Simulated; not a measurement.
O on the 1x1 (110) surface of 3C silicon carbide (cut with top plane C + Si), one in a 2x2 cell, started at the site 'bridge C-Si (span 3.9 Å)'

Host crystal: 3C silicon carbide, with a band gap (PBE, scalar-relativistic without spin-orbit coupling).

All values below come from PBE (plane waves to 420 eV, PAW).

Model: 49-atom slab, 7.7 Å thick at the start under the adsorbate (thin: gaps and levels are the slab's own), 3x3x1 mesh, Fermi-Dirac 0.01 eV, dipole correction, 24 atoms held, the rest relaxed; no symmetry held; spin-polarised, no spin-orbit, no U, no dispersion correction. The starting moment vanished. At the end it is bonded to C. In PBE it is, or lies within 0.03 eV of, the lowest of the starts that converged.

| Item | Result |
|---|---|
| adsorption energy against ½ O2(g) | -1.86 eV |
| change of the step from the bottom to the top vacuum level, against the clean slab | 0.27 eV |
| energy released by relaxation | 3.08 eV |
| height of the binding atom over the mean of the host atoms within 0.3 Å of the top one | 0.795 Å |
| magnetic moment of the cell | 0.00 μB |
| nearest host atoms of the binding atom | C at 1.34 Å, Si at 2.47 Å, Si at 2.78 Å |
| largest move of a host atom | 0.23 Å |
| note | in the relaxation the adsorbate left its starting site by 0.9 Å |
| cost | very roughly 70 core-minutes |

A negative adsorption energy means that the adsorbate is more stable on the surface than in its reference.
